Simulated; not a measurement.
## Response to strain in GaP

Consider GaP in the zinc blende structure (space group F-43m, No. 216).

```yaml
crystal:
  lattice:
    - [0.00000, 2.69570, 2.69570]
    - [2.69570, 0.00000, 2.69570]
    - [2.69570, 2.69570, 0.00000]
  atoms:
    - { symbol: Ga, position: [0.00000, 0.00000, 0.00000] }
    - { symbol: P, position: [0.25000, 0.25000, 0.25000] }
```

Cartesian axes are those of the cell as printed.

Strains are applied to the cell and any free atomic positions relax.

All numbers come from LDA (PAW; 420 eV plane waves; scalar-relativistic without spin-orbit coupling).

Candidates:
(a) tensor shear ε_xy = +0.86 %
(b) tensor shear ε_xy = +1.71 %
(c) tensor shear ε_xy = +0.57 %

Notes on the quantities. energy relative to the base: free energy F.

Question: Order them by energy relative to the base, lowest first.

Answer: (c) tensor shear ε_xy = +0.57 % (+0.6 meV/atom), (a) tensor shear ε_xy = +0.86 % (+1.3 meV/atom), (b) tensor shear ε_xy = +1.71 % (+5.1 meV/atom)

No phonon test of stability was made.
